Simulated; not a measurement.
# CsSnBr3: pressure series

Start from CsSnBr₃ in the cubic perovskite structure (space group Pm-3m, No. 221).

Space group Pm-3m (No. 221); a = 5.829 Å, b = 5.829 Å, c = 5.829 Å, α = 90.00°, β = 90.00°, γ = 90.00°

| atom | site | symmetry | x | y | z |
|---|---|---|---|---|---|
| Cs | 1a | m-3m | 0.0000 | 0.0000 | 0.0000 |
| Sn | 1b | m-3m | 0.5000 | 0.5000 | 0.5000 |
| Br | 3c | 4/mm.m | 0.0000 | 0.5000 | 0.5000 |

Cell and atoms are relaxed at each pressure.

Level of theory: r2SCAN/PAW, spin-orbit coupling left out.

Notes on the quantities. enthalpy: H = E + PV relative to the base's energy.

```json
[
 {"case": "base", "enthalpy": "–", "shortest interatomic distance": "2.914 Å", "band gap": "0.64 eV"},
 {"case": "pressure −2 GPa", "enthalpy": "-0.52 eV/atom", "shortest interatomic distance": "3.033 Å", "band gap": "1.24 eV"},
 {"case": "pressure −1 GPa", "enthalpy": "-0.25 eV/atom", "shortest interatomic distance": "2.964 Å", "band gap": "0.92 eV"},
 {"case": "pressure 0.9 GPa", "enthalpy": "+0.22 eV/atom", "shortest interatomic distance": "2.878 Å", "band gap": "0.42 eV"},
 {"case": "pressure 2.1 GPa", "enthalpy": "+0.50 eV/atom", "shortest interatomic distance": "2.837 Å", "band gap": "0.15 eV"},
 {"case": "pressure 4.5 GPa", "enthalpy": "+1.03 eV/atom", "shortest interatomic distance": "2.774 Å", "band gap": "zero"},
 {"case": "pressure 9 GPa", "enthalpy": "+1.94 eV/atom", "shortest interatomic distance": "2.692 Å", "band gap": "zero"},
 {"case": "pressure 15 GPa", "enthalpy": "+3.06 eV/atom", "shortest interatomic distance": "2.614 Å", "band gap": "zero"},
 {"case": "pressure 22.5 GPa", "enthalpy": "+4.34 eV/atom", "shortest interatomic distance": "2.543 Å", "band gap": "zero"},
 {"case": "pressure 30 GPa", "enthalpy": "+5.53 eV/atom", "shortest interatomic distance": "2.489 Å", "band gap": "zero"}
]
```

The mesh was chosen for an insulator and is coarse for the gapless case. Load acts through the strain it causes; cell and atoms are relaxed under it. Whether these cells are dynamically stable was not tested. No other phases were tried under pressure. The final runs are not spin-polarised. Many cubic perovskites are stable only at high temperature; tilts and polar distortions were not tested. A zero or small gap of CsSnBr3 under pressure 2.1 GPa, CsSnBr3 under pressure 4.5 GPa, CsSnBr3 under pressure 9 GPa and CsSnBr3 under pressure 15 GPa can be the functional's error rather than a property of the material.
